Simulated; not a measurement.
Cell of (MgO)6/(ZnO)6 rock salt (001) superlattice on ZnO -1.0% (ZnO held in this type, which need not be the stable form), with its geometry taken from a PBE run:

```yaml
crystal:
  lattice:
    - [3.03115, 0.00000, 0.00000]
    - [0.00000, 3.03115, 0.00000]
    - [0.00000, 0.00000, 25.83935]
  atoms:
    - { symbol: Mg, position: [0.00000, 0.00000, 0.99957] }
    - { symbol: O, position: [0.50000, 0.50000, 0.00057] }
    - { symbol: Mg, position: [0.50000, 0.50000, 0.08230] }
    - { symbol: O, position: [0.00000, 0.00000, 0.08211] }
    - { symbol: Mg, position: [0.00000, 0.00000, 0.16407] }
    - { symbol: O, position: [0.50000, 0.50000, 0.16411] }
    - { symbol: Mg, position: [0.50000, 0.50000, 0.24600] }
    - { symbol: O, position: [0.00000, 0.00000, 0.24596] }
    - { symbol: Mg, position: [0.00000, 0.00000, 0.32777] }
    - { symbol: O, position: [0.50000, 0.50000, 0.32795] }
    - { symbol: Mg, position: [0.50000, 0.50000, 0.41049] }
    - { symbol: O, position: [0.00000, 0.00000, 0.40949] }
    - { symbol: Zn, position: [0.00000, 0.00000, 0.49345] }
    - { symbol: O, position: [0.50000, 0.50000, 0.49287] }
    - { symbol: Zn, position: [0.50000, 0.50000, 0.57762] }
    - { symbol: O, position: [0.00000, 0.00000, 0.57774] }
    - { symbol: Zn, position: [0.00000, 0.00000, 0.66262] }
    - { symbol: O, position: [0.50000, 0.50000, 0.66257] }
    - { symbol: Zn, position: [0.50000, 0.50000, 0.74745] }
    - { symbol: O, position: [0.00000, 0.00000, 0.74750] }
    - { symbol: Zn, position: [0.00000, 0.00000, 0.83244] }
    - { symbol: O, position: [0.50000, 0.50000, 0.83232] }
    - { symbol: Zn, position: [0.50000, 0.50000, 0.91661] }
    - { symbol: O, position: [0.00000, 0.00000, 0.91720] }
```

These are HSE06 (plane waves to 420 eV, PAW) values and carry that method's errors. No spin–orbit coupling. Its k-point mesh 6×6×1, Fermi–Dirac width 0.01 eV. HSE06 ran on meshes of its own (6×6×1); its edges and gaps are taken over the mesh and over extra points off it, mostly where PBE has its edges.

Task: Give the plane-averaged electrostatic potential energy of an electron along the normal (the smooth PAW potential), about its mean over the cell.

Result: (z (Å), V (eV)): (0.000, -9.76); (0.431, -1.64); (0.861, 6.38); (1.292, 6.24); (1.723, -2.41); (2.153, -9.64); (2.584, -0.78); (3.015, 6.42); (3.445, 5.92); (3.876, -3.53); (4.307, -9.47); (4.737, 0.29); (5.168, 6.57); (5.599, 5.62); (6.029, -4.54); (6.603, -6.57); (7.034, 4.56); (7.465, 6.74); (7.895, 2.42); (8.326, -8.55); (8.757, -5.60); (9.187, 5.20); (9.618, 6.77); (10.049, 1.62); (10.479, -9.00); (10.910, -5.01); (11.341, 5.44); (11.771, 6.81); (12.202, 0.42); (12.633, -7.68); (13.063, -4.60); (13.494, 4.84); (13.925, 7.12); (14.355, 1.18); (14.786, -7.42); (15.217, -5.22); (15.647, 4.42); (16.078, 7.30); (16.508, 2.20); (16.939, -6.94); (17.370, -5.94); (17.800, 3.64); (18.231, 7.33); (18.662, 3.09); (19.092, -6.37); (19.667, -3.98); (20.097, 5.40); (20.528, 7.11); (20.959, 0.67); (21.389, -7.63); (21.820, -4.81); (22.251, 4.73); (22.681, 7.15); (23.112, 1.43); (23.543, -7.30); (23.973, -5.37); (24.404, 4.20); (24.834, 6.86); (25.265, 2.31); (25.696, -8.69)
